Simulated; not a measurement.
Start of a relaxation of (Ge)6/(GaAs)2 zinc blende (110) superlattice on GaAs (the substrate's cell is 0.1 % off cubic on its mesh, so the two in-plane strains differ):

```
CELL_PARAMETERS angstrom
      4.06417     0.00000     0.00000
      0.00000     5.74176     0.00000
      0.00000     0.00000    16.29272
ATOMIC_POSITIONS crystal
  Ge 0.00000 0.00000 0.00000
  Ge 0.50000 0.25000 0.00000
  Ge 0.50000 0.50000 0.12509
  Ge 0.00000 0.75000 0.12509
  Ge 0.00000 0.00000 0.25018
  Ge 0.50000 0.25000 0.25018
  Ge 0.50000 0.50000 0.37528
  Ge 0.00000 0.75000 0.37528
  Ge 0.00000 0.00000 0.50037
  Ge 0.50000 0.25000 0.50037
  Ge 0.50000 0.50000 0.62546
  Ge 0.00000 0.75000 0.62546
  Ga 0.00000 0.00000 0.75037
  As 0.50000 0.25000 0.75037
  Ga 0.50000 0.50000 0.87509
  As 0.00000 0.75000 0.87509
```

All values below come from PBE (plane waves to 420 eV, PAW). Spin–orbit coupling is left out. Its k-point mesh 8×6×2, Fermi–Dirac width 0.01 eV.

Held fixed: cell quantities a, b, angles; free forces relaxed under 0.02 eV/Å.

What does it relax into, and how much energy is released?

The energy falls by 0.043 eV, and the end has space group Pmn2_1, which the start had and the run cannot lower.

```
CELL_PARAMETERS angstrom
      4.06417     0.00000     0.00000
      0.00000     5.74176     0.00000
      0.00000     0.00000    16.33131
ATOMIC_POSITIONS crystal
  Ge 0.00000 0.00179 0.00270
  Ge 0.50000 0.25149 0.99844
  Ge 0.50000 0.49097 0.12544
  Ge 0.00000 0.74156 0.12520
  Ge 0.00000 0.99292 0.24981
  Ge 0.50000 0.24358 0.25070
  Ge 0.50000 0.49292 0.37565
  Ge 0.00000 0.74358 0.37476
  Ge 0.00000 0.99097 0.50002
  Ge 0.50000 0.24156 0.50026
  Ge 0.50000 0.50179 0.62276
  Ge 0.00000 0.75149 0.62703
  Ga 0.00000 0.01228 0.74850
  As 0.50000 0.26541 0.75065
  Ga 0.50000 0.51228 0.87696
  As 0.00000 0.76541 0.87481
```
